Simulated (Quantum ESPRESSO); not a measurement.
# Quantum ESPRESSO run on NiGePd (P4/nmm, 6 atoms in the cell): self-consistent single point

Method of the run: PBEsol, PSlibrary ultrasoft (PBE) pseudopotentials (plane waves; Quantum ESPRESSO).

Input as run:

```fortran
&control
    calculation = 'scf',
    prefix = 'nigepd',
    outdir = './tmp/',
    pseudo_dir = './',
    tprnfor = .true.,
    tstress = .true.,
/
&system
    ibrav = 0,
    nat = 6,
    ntyp = 3,
    ecutwfc = 50,
    ecutrho = 600,
    occupations = 'smearing',
    smearing = 'gaussian',
    degauss = 0.0099958,
    input_dft = 'pbesol',
/
&electrons
    conv_thr = 1.0d-10,
/
ATOMIC_SPECIES
Ni    58.6934  Ni.pbe-n-rrkjus_psl.1.0.0.UPF
Ge    72.6300  Ge.pbe-n-rrkjus_psl.1.0.0.UPF
Pd   106.4200  Pd.pbe-n-rrkjus_psl.1.0.0.UPF
CELL_PARAMETERS bohr
   6.835897173     0.000000000     0.000000000
   0.000000000     6.835897173     0.000000000
   0.000000000     0.000000000    11.772967300
ATOMIC_POSITIONS crystal
Ni    0.500000000    0.500000000    0.000000000
Ni    0.000000000    0.000000000    0.000000000
Ge    0.500000000    0.000000000    0.244010000
Ge    0.000000000    0.500000000    0.755990000
Pd    0.500000000    0.000000000    0.639750000
Pd    0.000000000    0.500000000    0.360250000
K_POINTS automatic
7 7 5  0 0 0
```

Output (repeated stretches shortened):

```
     file Ni.pbe-n-rrkjus_psl.1.0.0.UPF: wavefunction(s)  3D renormalized
     file Pd.pbe-n-rrkjus_psl.1.0.0.UPF: wavefunction(s)  4D renormalized

     Message from routine setup:
     using ibrav=0 with symmetry is DISCOURAGED, use correct ibrav instead
     G-vector sticks info
     --------------------
     sticks:   dense  smooth     PW     G-vecs:    dense   smooth      PW
     Sum        2233     749    221               136571    26345    4209

     bravais-lattice index     =            0
     lattice parameter (alat)  =       6.8359  a.u.
     unit-cell volume          =     550.1448 (a.u.)^3
     number of atoms/cell      =            6
     number of atomic types    =            3
     number of electrons       =        48.00
     number of Kohn-Sham states=           29
     kinetic-energy cutoff     =      50.0000  Ry
     charge density cutoff     =     600.0000  Ry
     scf convergence threshold =      1.0E-10
     mixing beta               =       0.7000
     number of iterations used =            8  plain     mixing
     Exchange-correlation= PBESOL
                           (   1   4  10   8   0   0   0)

     crystal axes: (cart. coord. in units of alat)
               a(1) = (   1.000000   0.000000   0.000000 )
               a(2) = (   0.000000   1.000000   0.000000 )
               a(3) = (   0.000000   0.000000   1.722227 )

     reciprocal axes: (cart. coord. in units 2 pi/alat)
               b(1) = (  1.000000  0.000000  0.000000 )
               b(2) = (  0.000000  1.000000  0.000000 )
               b(3) = (  0.000000  0.000000  0.580644 )

     ./Ni.pbe-n-rrkjus_psl.1.0.0.UPF
     Pseudo is Ultrasoft + core correction, Zval = 10.0
     Using radial grid of 1195 points,  6 beta functions with:
     Q(r) pseudized with 0 coefficients

     ./Ge.pbe-n-rrkjus_psl.1.0.0.UPF
     Pseudo is Ultrasoft + core correction, Zval =  4.0
     Using radial grid of 1207 points,  4 beta functions with:
     Q(r) pseudized with 0 coefficients

     ./Pd.pbe-n-rrkjus_psl.1.0.0.UPF
     Pseudo is Ultrasoft + core correction, Zval = 10.0
     Using radial grid of 1235 points,  6 beta functions with:
     Q(r) pseudized with 0 coefficients

     atomic species   valence    mass     pseudopotential
     Ni               10.00    58.69340     Ni( 1.00)
     Ge                4.00    72.63000     Ge( 1.00)
     Pd               10.00   106.42000     Pd( 1.00)

     16 Sym. Ops., with inversion, found ( 8 have fractional translation)

   Cartesian axes

     site n.     atom                  positions (alat units)
         1        Ni     tau(   1) = (   0.5000000   0.5000000   0.0000000  )
         2        Ni     tau(   2) = (   0.0000000   0.0000000   0.0000000  )
         3        Ge     tau(   3) = (   0.5000000   0.0000000   0.4202406  )
         4        Ge     tau(   4) = (   0.0000000   0.5000000   1.3019865  )
         5        Pd     tau(   5) = (   0.5000000   0.0000000   1.1017948  )
         6        Pd     tau(   6) = (   0.0000000   0.5000000   0.6204323  )

     number of k points=    30  Gaussian smearing, width (Ry)=  0.0100
                       cart. coord. in units 2pi/alat
        k(    1) = (   0.0000000   0.0000000   0.0000000), wk =   0.0081633
        k(    2) = (   0.0000000   0.0000000   0.1161287), wk =   0.0163265
        k(    3) = (   0.0000000   0.0000000   0.2322574), wk =   0.0163265
   [... 27 lines left out ...]

     Dense  grid:   136571 G-vectors     FFT dimensions: (  54,  54,  96)

     Smooth grid:    26345 G-vectors     FFT dimensions: (  32,  32,  54)

     Initial potential from superposition of free atoms

     starting charge      47.9969, renormalised to      48.0000

     Self-consistent Calculation

     iteration #  1     ecut=    50.00 Ry     beta= 0.70
     Davidson diagonalization with overlap
     ethr =  1.00E-02,  avg # of iterations =  2.6

     total energy              =    -356.45825633 Ry
     estimated scf accuracy    <       3.47079496 Ry

     iteration #  2     ecut=    50.00 Ry     beta= 0.70
     Davidson diagonalization with overlap
     ethr =  7.23E-03,  avg # of iterations =  6.4

     total energy              =    -348.56260090 Ry
     estimated scf accuracy    <     165.16975422 Ry

     iteration #  3     ecut=    50.00 Ry     beta= 0.70
     Davidson diagonalization with overlap
     ethr =  7.23E-03,  avg # of iterations =  7.0

     total energy              =    -359.01609380 Ry
     estimated scf accuracy    <       1.19576266 Ry

   [... 8 blocks of this kind left out ...]

     iteration # 12     ecut=    50.00 Ry     beta= 0.70
     Davidson diagonalization with overlap
     ethr =  2.34E-11,  avg # of iterations =  4.3

     total energy              =    -359.16884964 Ry
     estimated scf accuracy    <          2.9E-09 Ry

     iteration # 13     ecut=    50.00 Ry     beta= 0.70
     Davidson diagonalization with overlap
     ethr =  6.11E-12,  avg # of iterations =  2.3

     End of self-consistent calculation

          k = 0.0000 0.0000 0.0000 (  3315 PWs)   bands (ev):

     0.7882   2.8330   6.3273   8.2328   8.4287   8.6071   8.6071   8.9447
     9.2371   9.2891   9.2891   9.6365   9.9112  10.1531  10.3602  10.6821
    11.0722  11.0722  11.2154  11.2154  11.5508  12.0210  12.5911  12.6290
    12.6290  16.9455  16.9455  17.1798  17.3359

          k = 0.0000 0.0000 0.1161 (  3287 PWs)   bands (ev):

     0.9196   2.5899   6.3341   8.2289   8.2917   8.6579   8.6579   9.2380
     9.2798   9.3141   9.3141   9.5180   9.8081  10.3443  10.4211  10.6781
    10.6781  10.7682  11.2601  11.2601  11.6107  12.0209  12.5912  13.1400
    13.1400  16.3232  16.4520  16.4520  17.7480

   [... 28 blocks of this kind left out ...]

     the Fermi energy is    13.0725 ev

!    total energy              =    -359.16884964 Ry
     estimated scf accuracy    <          9.8E-11 Ry
     smearing contrib. (-TS)   =      -0.00053477 Ry
     internal energy E=F+TS    =    -359.16831487 Ry

     The total energy is F=E-TS. E is the sum of the following terms:
     one-electron contribution =     -40.79745272 Ry
     hartree contribution      =      77.71560382 Ry
     xc contribution           =    -139.04986816 Ry
     ewald contribution        =    -257.03659781 Ry

     convergence has been achieved in  13 iterations

     Forces acting on atoms (cartesian axes, Ry/au):

     atom    1 type  1   force =     0.00000000    0.00000000    0.00000000
     atom    2 type  1   force =     0.00000000    0.00000000    0.00000000
     atom    3 type  2   force =     0.00000000    0.00000000    0.00764971
     atom    4 type  2   force =     0.00000000    0.00000000   -0.00764971
     atom    5 type  3   force =     0.00000000    0.00000000    0.00265459
     atom    6 type  3   force =     0.00000000    0.00000000   -0.00265459

     Total force =     0.011451     Total SCF correction =     0.000010

          total   stress  (Ry/bohr**3)                   (kbar)     P=      -20.84
  -0.00016518   0.00000000   0.00000000          -24.30        0.00        0.00
   0.00000000  -0.00016518   0.00000000            0.00      -24.30        0.00
   0.00000000   0.00000000  -0.00009457            0.00        0.00      -13.91

   JOB DONE.
```

The run converged in 13 iterations.

The starting cell comes from a database of computed structures (which also holds hypothetical and non-ambient phases and stackings), without a prior relaxation at this level. Its lattice was rescaled by a random factor within 2.5 % of one. Spin polarisation is off.

Cost on one core of a shared machine: roughly 3 min.
